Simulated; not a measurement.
**Pressure series in GaCuSe2**

Take GaCuSe$_{2}$ in the chalcopyrite structure (space group I-42d, No. 122; a = 5.508 Å, c = 10.962 Å) as the base.

Cell and atoms are relaxed at each pressure.

Method: LDA (PAW, without spin-orbit coupling).

```
pressure (GPa)  band gap (eV)
--------------  -------------
0                        0.17
0.9                         ?
2.1                      0.28
4.5                      0.40
9                        0.61
```

Question: Fit E_g = E₀ + αP + βP² to the rows shown and predict the withheld row.

Answer: Least squares on the printed values gives E₀ = 0.17 eV, α = 53.4 meV/GPa, β = -0.50 meV/GPa² (largest residual 0.00 eV); this predicts 0.22 eV, and the run gives 0.22 eV, in agreement.

Load acts through the strain it causes; cell and atoms are relaxed under it. No phonon test of stability was made. Competing high-pressure phases were not computed. The final runs are not spin-polarised. The zero or small gap of GaCuSe2 can change with the level of theory.
